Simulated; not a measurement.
Defect: Ru-vacancy pair (Ru on one host Ag site, one Ag site vacant) in fcc Ag, neutral cell. The step: Ru and the vacancy change places (Ru-vacancy distance between ideal sites 2.93 Å throughout); the atom moves 3.01 Å along (0.00, 0.51, 0.51) of the unit cell; the moving atom starts with neighbours Ag at 2.85, 4 Ag at 2.87, 5 Ag at 2.89, Ag at 2.90 Å and ends with Ag at 2.85, 4 Ag at 2.87, 5 Ag at 2.89, Ag at 2.90 Å. A PBE band (plane-wave PAW, a 2×2×2 k-point mesh shifted by half a step, 32 host sites, 17 SCF runs with any check of the saddle's order, static, no finite-size correction) gives a forward barrier of 1.20 eV. The saddle point's order was not checked, and it lies on a symmetry element of the cell, where a band can be held. Forms of the defect that were not tried may lie lower.

Single points at the band's start and saddle point can refine it. Rough cost of one point, in units of the band's mean SCF on the same machine:

```
Level                                                          Cost of one point
-------------------------------------------------------------  -----------------
PBE, a 4×4×4 k-point mesh shifted by half a step                         about 6
r2SCAN at 500 eV, a 2×2×2 k-point mesh shifted by half a step            under 2
```

Task: Which of these move the barrier by more than 0.1 eV, and how far does each move it?

Result: Not one does. PBE, a 4×4×4 k-point mesh shifted by half a step: -0.06 eV; r2SCAN at 500 eV, a 2×2×2 k-point mesh shifted by half a step: -0.02 eV. Each functional is compared with PBE at the same k-points.

The program is a quantum-chemistry and plane-wave code.
